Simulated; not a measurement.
Consider Sb in the A7 type structure (space group R-3m, No. 166; a = 4.321 Å, c = 11.040 Å (hexagonal axes)).

The values are results of DFT with PBE-D3(BJ), PAW potentials and a 420 eV plane-wave cutoff, scalar-relativistic without spin-orbit coupling, not measurements.

It is then changed as follows: a free-standing slab of 2 layers (4 atoms, 2 a layer) is cut normal to the stacking axis, with 15 Å of vacuum and the in-plane cell relaxed.

### Question
Predict the new valence-band top at Γ.

### Answer
The valence-band top at Γ (three highest levels, from the VBM) amounts to 0.00, -0.05, -1.30 eV.

### Question
What happens to the excess energy per area of both faces?

### Answer
The excess energy per area of both faces (slab less bulk energy over the cell's area: twice a surface energy) comes out as 0.83 J/m².

Slab and bulk use different k-meshes, which limits the precision of the excess energy. Spin-orbit coupling, missing from the scalar runs, can matter with Sb. The levels and masses belong to the bands next to the band gap. Stability against distortions was not tested.
